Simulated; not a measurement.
Consider a (0001) superlattice of 6 layers of ZnS and 6 of CdS (both in the wurtzite type), in-plane lattice that of ZnS strained by +1 %; the cell holds Zn6S12Cd6 (ZnS held in this type, which need not be the stable form). Offsets are the edge of CdS less that of ZnS.

Values marked by level come from PBE (plane waves to 420 eV, PAW); r2SCAN (plane waves to 500 eV, PAW); HSE06 (plane waves to 420 eV, PAW). Geometries and values that name no level are of the first. Scalar-relativistic, without spin–orbit coupling; PBE gaps are too small against experiment. Its k-point mesh 9×9×1, Fermi–Dirac width 0.01 eV. HSE06 ran on meshes of its own (6×6×3); its edges and gaps are taken over the mesh and over extra points off it, mostly where PBE has its edges.

### Question
Predict its period, gap and band alignment.

### Answer
| Property | Result |
|---|---|
| period | 40.60 Å |
| in-plane lattice vector | 3.883 Å |
| strain of bulk ZnS held on this lattice, in plane and along the normal | +1.00 %, then -0.53 % |
| strain of bulk CdS held on this lattice, in plane and along the normal | -7.46 %, then +6.44 % |
| PBE gap of the superlattice over the mesh and listed points off it | 0.74 eV |
| slope of the mean potential energy in ZnS | +4.2 MV/cm × e |
| slope of the mean potential energy in CdS | -3.5 MV/cm × e |
| r2SCAN gap of the superlattice over the mesh and listed points off it | 1.09 eV |
| valence offset, CdS less ZnS (PBE) | +0.36 eV |
| conduction offset, CdS less ZnS (PBE) | -0.96 eV |
| valence offset, CdS less ZnS (HSE06 edges on the PBE line-up) | +0.44 eV |
| conduction offset, CdS less ZnS (HSE06 edges on the PBE line-up) | -1.09 eV |
